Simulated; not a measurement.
**PBE against PBEsol: La2O3, strain tensor (xx, yy, zz, yz, xz, xy) = (+0.27, −0.12, +0.95, −0.88, +0.68, −0.82) %**

The reference is La₂O₃ (space group P-3m1, No. 164; a = 3.940 Å, c = 6.188 Å). Axes: x lies along a and z along c of the hexagonal cell.

(Cell as relaxed with PBE.)

Levels (PAW, earlier PAW set): PBE (420 eV, scalar-relativistic without spin-orbit coupling); PBEsol (420 eV, without spin-orbit coupling).

Each level relaxes its own structure.

```tsv
base	PBE	PBEsol
volume per atom	16.64 Å³	15.96 Å³
lattice parameter a	7.446 bohr	7.382 bohr
band gap	3.83 eV	3.77 eV
```

Modification: strain tensor (xx, yy, zz, yz, xz, xy) = (+0.27, −0.12, +0.95, −0.88, +0.68, −0.82) %; the atoms relax in the strained cell.

| quantity | PBE | PBEsol |
|---|---|---|
| energy relative to the base (free energy F) | +1.6 meV/atom | [?] |
| stress (xx, yy, zz, yz, xz, xy; compression positive) | (-0.41, -1.25, -1.20, 0.77, -0.19, 0.18) GPa | [?] |
| smallest direct gap | 4.02 eV | [?] |
| band gap | 3.77 eV | [?] |

What does PBEsol give?


- energy relative to the base (free energy F), PBEsol: +1.9 meV/atom
- stress (xx, yy, zz, yz, xz, xy; compression positive), PBEsol: (-0.55, -1.30, -1.24, 0.93, -0.33, 0.25) GPa
- smallest direct gap, PBEsol: 3.93 eV
- band gap, PBEsol: 3.72 eV

PBE's smallest direct gap lies 0.09 eV above PBEsol's; PBE's band gap lies 0.05 eV above PBEsol's. Neither level is exact; PBEsol is the comparison here, not a measurement.

Stability against distortions was not tested.
